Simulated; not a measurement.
Abridged output:

```
Relaxation: its limit of steps is 50 (relax.max_steps)
Pseudopotential: Au, paw, valence charge 19
Crystal: 1 atoms, lattice volume = 17.836 Å³
Basis set: ecut = 420 eV, 339 PW (Γ), exchange–correlation on 40×40×40 points (8 copies of the dense FFT grid, shifted against one another)
Bands: 14, of which v1, the nominal top of the filled ones, is band 10 counted from 1 (9 counted from 0)
Symmetry: 16 space group operations
k-points: 1470 of 19683
Functional: x = pbe(κ = 0.804, μ = 0.2195149727645171), c = pbe(β = 0.06672455060314922)
SCF iter   1: F=—  HF=-13149.331173 eV  |F-HF|=—  |Δ(HF+E_count)|=         —  Δρ=1.46e-3  dr2=5.98e-5  ethr=1.77e-3  ⟨swp⟩=4.7  Hψ=104798  notcnv=0
SCF iter   2: F=—  HF=-13149.331580 eV  |F-HF|=—  |Δ(HF+E_count)|=   4.07e-4  Δρ=8.24e-4  dr2=2.19e-5  ethr=3.15e-7  ⟨swp⟩=2.3  Hψ=46526  notcnv=0
SCF 1 converged in 6 iterations: F = -13149.331667 eV  dr2 = 9.37e-10
relax step   1: F+E_penalty+E_count = -13149.33166687 eV  Δ(F+E_penalty+E_count) = +0.000e0 eV  max|allowed force component| = 0.000e0 eV/Å  Δτ_max = 0.0000 Å  P = +1.076 GPa  Ω = 17.836 Å³  fix = [a, b, gamma]  reactions: a +1.122, b +1.122 GPa  (6 SCF iters, dr2 threshold 1.00e-7 eV, accepted)
[... steps on the carried basis left out ...]
relax step   3: F+E_penalty+E_count = -13149.33197600 eV  Δ(F+E_penalty+E_count) = -5.644e-5 eV  max|allowed force component| = 0.000e0 eV/Å  Δτ_max = 0.0000 Å  P = +0.163 GPa  Ω = 17.950 Å³  energy of the carried Pulay correction = -3.843e-5 eV  fix = [a, b, gamma]  reactions: a +0.248, b +0.248 GPa  (3 SCF iters, dr2 threshold 1.00e-7 eV, accepted)
Crystal: 1 atoms, lattice volume = 17.950 Å³
SCF iter   1: F=—  HF=-13149.331988 eV  |F-HF|=—  |Δ(HF+E_count)|=         —  Δρ=1.95e-4  dr2=2.09e-7  ethr=9.59e-10  ⟨swp⟩=4.2  Hψ=175150  notcnv=0
SCF iter   2: F=—  HF=-13149.332008 eV  |F-HF|=—  |Δ(HF+E_count)|=   1.94e-5  Δρ=9.77e-5  dr2=4.80e-8  ethr=9.59e-10  ⟨swp⟩=1.0  Hψ=20580  notcnv=0
SCF 4 converged in 6 iterations: F = -13149.332014 eV  dr2 = 1.10e-14
SCF converged after 6 iterations
Free energy (F): -13149.332014 eV
Internal energy: -13149.321814 eV  (E = F + TS)
E sigma→0 (E₀):  -13149.326914 eV
Entropy (-TS):   -0.010201 eV (-10.201 meV/atom)
Fermi energy:    19.261353 eV
--- Forces (eV/Å), atoms counted from 1 ---
  atom   1  Au     0.00000000     0.00000000     0.00000000
--- Stress (GPa, compression-positive) ---
        0.247477      -0.000000       0.000000
       -0.000000       0.247477      -0.000000
        0.000000      -0.000000      -0.008660
  P = ⅓ Tr σ = 0.1621 GPa (1.621 kbar)
--- Relaxed structure (3 steps of the walk, 3 accepted, 1 SCFs on fresh bases) ---
  cell:  # Å, volume = 17.9503 Å³
    - [2.9253672507, 2.1045942141966411e-22, 3.509072190581792e-11]
    - [2.1045944177206239e-22, 2.9253672507, -3.50907236025126e-11]
    - [1.4626836253248392, -1.4626836253248392, 2.097548639754843]
  atoms:
    - { symbol: Au, position: [0.0, 0.0, 0.0] }
```

Problem. What was computed, and what are the main results?

Solution. Au, 1 atom in the cell, with PBE, no SOC. The last SCF converged to F = -13149.332014 eV, or -13149.3320 eV per atom, at a pressure of 0.16 GPa. The total energy compares only with runs of the same code, potentials and settings.

The cells carry an imposed strain or load. Whether these cells are dynamically stable was not tested. The cell was made from Au in the fcc (Cu type) structure (space group Fm-3m, No. 225) by this change: biaxial strain −0.50 %, plane normal [001], relaxed out of plane.

Keys are those of the program.
